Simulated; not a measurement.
A bare CoAl wire along [100], square section, 18 atoms a period, relaxed period 2.670 Å, atoms relaxed at each strain.

| strain | energy (meV a period) | axial force (nN) |
|---|---|---|
| -0.015 | +33.1 | -2.74 |
| +0.015 | +32.5 | +2.54 |

The numbers are results of PBE (plane waves to 420 eV, PAW), not measurements. Mesh 1×1×22. No spin polarisation, so a magnetic state wasn't tested. It repeats along c; a and b span vacuum. An idealised model, cut from the bulk lattice. Symmetry and one short period hold its shape; lower forms weren't sought. Buckling under compression is shut out by symmetry and the short period. Energies are free energies at a Fermi–Dirac width of 0.05 eV, from the unstrained cell.

Largest distance between nuclei across the axis 10.1 Å.

Q: Work out the axial stiffness dF/dε in two ways, and what it means for a modulus.

A: From the forces: (+2.54 − (-2.74))/0.030 = 176 nN. From the energies: (E₊ + E₋)/(ε² c) = 0.0656 eV/(0.015² × 2.670 Å) = 109.2 eV/Å = 175 nN. The two agree to within 1 %. A modulus needs an area, which is a convention at this size: a disc as wide as the nuclei (10.1 Å) gives 220 GPa, one 2.5 Å wider 141 GPa.
